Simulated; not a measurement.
# Effective masses and thermopower of C (I4_1/amd)

Input:

```
CELL_PARAMETERS angstrom
      0.00000     1.77130     1.83472
      1.77130     0.00000     1.83472
      1.77130     1.77130     0.00000
ATOMIC_POSITIONS crystal
  C  0.00000 0.00000 0.00000
  C  0.25000 0.25000 0.25000
```

Method: PBE, rigid bands (plane waves, PAW, scalar-relativistic). Condition of this run: uniaxial stress along [001] of -33 GPa (compression positive) (the target of the relaxation). Geometry: cell and atoms relaxed with PBEsol, then loaded as said.

| Quantity | Value |
|---|---|
| band gap | 3.66 eV |
| electron conductivity mass (300 K, dilute) | 0.49 (x), 0.49 (y), 0.30 (z) mₑ |
| hole conductivity mass (300 K, dilute) | 0.48 (x), 0.48 (y), 0.31 (z) mₑ |
| effective density of states N_c (300 K) | 3.8e19 cm⁻³ |
| effective density of states N_v (300 K) | 2.1e19 cm⁻³ |
| density-of-states mass, electrons | 1.32 mₑ |
| density-of-states mass, holes | 0.89 mₑ |
| Seebeck coefficient, n-type 1e19 cm⁻³, 300 K | -329 μV/K |
| best n-type power factor at 300 K for τ = 10 fs (best axis; densities from 1e16 to 1e21 cm⁻³ tried, whether or not they can be reached) | 20 μW/(cm·K²) at 1e20 cm⁻³ |
| Seebeck coefficient, p-type 1e19 cm⁻³, 300 K | 277 μV/K |
| best p-type power factor at 300 K for τ = 10 fs (best axis; densities from 1e16 to 1e21 cm⁻³ tried, whether or not they can be reached) | 9.8 μW/(cm·K²) at 1e20 cm⁻³ |

Rigid bands; masses and Seebeck coefficients take one relaxation time τ for all states and one kind of carrier; polarons and phonon drag are left out. Spin-orbit coupling is left out. Geometry: cell and atoms relaxed with PBEsol.
